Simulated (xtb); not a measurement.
xtb 6.7.1, GFN2-xTB: Cr(Cp)2 ([Cr+2].c1cc[cH-]c1.c1cc[cH-]c1), charge 0, multiplicity 3, 21 atoms. The geometry is a generated start, not checked to be a minimum at this level.

```yaml
run_flags: --grad
method: GFN2-xTB
"--acc": 1 (default)
"--etemp (K)": 300 (default)
basis_functions: 60
valence_electrons: 56
```

```xyz
21

Cr    -0.0018     0.0013     0.0019
C      1.3042    -1.6010     0.8417
C     -0.0412    -2.0124     0.9676
C     -0.6987    -1.0994     1.8208
C      0.2401    -0.1242     2.2228
C      1.4781    -0.4341     1.6182
H      2.0902    -2.1560     0.3513
H     -0.4562    -2.9333     0.5847
H     -1.7027    -1.2041     2.2041
H      0.0750     0.6424     2.9652
H      2.4193     0.0551     1.8207
C     -1.6063     0.7235    -1.3832
C     -0.6215     0.0591    -2.1461
C      0.5911     0.7698    -2.0078
C      0.3552     1.8741    -1.1593
C     -1.0031     1.8453    -0.7733
H     -2.6609     0.4915    -1.3745
H     -0.7949    -0.7675    -2.8193
H      1.4996     0.5810    -2.5602
H      1.0531     2.6724    -0.9546
H     -1.5187     2.6165    -0.2204
```

Charge 0 and multiplicity 3 are set for this test and not shown to be the ground state. GFN-xTB has no spin term: --uhf 2 sets the occupations alone.

One run each on 1 thread. Values of broydamp tried: 0.02, 0.05, 0.1, 0.2, 0.4 (default), 0.6, 0.8, 1.

Question: Predict the course of the SCC iterations along this series.

Answer: Fewest SCC iterations, within one of each other: 0.4 (default) with 18, 0.6 with 18, 0.8 with 19. The count rises to 38 at 0.02. All converge to one solution.

```tsv
broydamp	SCC iterations	end
0.02	38	same solution
0.05	24	same solution
0.1	25	same solution
0.2	22	same solution
0.4 (default)	18	same solution
0.6	18	same solution
0.8	19	same solution
1	21	same solution
```
